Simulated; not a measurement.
Consider the strain energy of TiO2, cell A over cell B. The value is E(A) − E(B), in meV per atom.

A: TiO2 (rutile, P4₂/mnm), 6 atoms in the cell, strained: lattice held at the given values; spin state with PBE: run without spin, k-point mesh 6×6×10 on the run's own vectors.
```yaml
crystal:
  lattice:
    - [4.74626, 0.00000, 0.00000]
    - [0.00000, 4.74626, 0.00000]
    - [0.00000, 0.00000, 3.05341]
  atoms:
    - { symbol: Ti, position: [0.50000, 0.50000, 0.00000] }
    - { symbol: Ti, position: [0.00000, 0.00000, 0.50000] }
    - { symbol: O, position: [0.69160, 0.69160, 0.50000] }
    - { symbol: O, position: [0.30840, 0.30840, 0.50000] }
    - { symbol: O, position: [0.80840, 0.19160, 0.00000] }
    - { symbol: O, position: [0.19160, 0.80840, 0.00000] }
```

B: TiO2 (rutile, P4₂/mnm), 6 atoms in the cell; spin state with PBE: run without spin, k-point mesh 12×8×8 on the run's own vectors.
```
CELL_PARAMETERS angstrom
      0.00000     0.00000     2.96385
      4.64333     0.00000     0.00000
      0.00000     4.64333     0.00000
ATOMIC_POSITIONS crystal
  Ti 0.00000 0.50000 0.50000
  Ti 0.50000 0.00000 0.00000
  O  0.50000 0.69487 0.69487
  O  0.50000 0.30513 0.30513
  O  0.00000 0.80513 0.19487
  O  0.00000 0.19487 0.80513
```

Computed with an electronic-structure code (plane waves, PAW), the program's default PAW set, cutoff 420 eV, 500 eV for r2SCAN. The structures are at rest with PBE, within the held lattices; other levels are single points on them. HSE06 runs on coarser k-point meshes, mended by the PBE difference between the two meshes. Neutral cells; Fermi-Dirac smearing of at most 0.05 eV in the solids, energies taken to zero width. The lattices are those relaxed with PBE or held as stated, so at other levels the solids can be strained, which adds to the spread. A dispersion term (D3(BJ), or D4 for r2SCAN) was computed beside these levels and is taken off wherever the name lacks it. Static lattices, no vibrational contributions. Both cells keep the rutile symmetry, and distortions that break it weren't tried. Stretched rutile TiO2 is prone to a polar distortion in PBE, so A may be a saddle point, with a lower state at the same lattice.

Task: What value does HSE06 give?

Result: 76 meV/atom for A less B, so TiO2 (rutile, P4₂/mnm) (B) lies lower.

Task: List the value at the remaining levels and say how far they part.

Result: 
| Level | value (meV/atom) | less HSE06 |
|---|---|---|
| PBE | 38 | -38 |
| r2SCAN | 64 | -12 |

The levels span 38 meV/atom, from PBE (38) to HSE06 (76).

The program is a code for electronic structure.
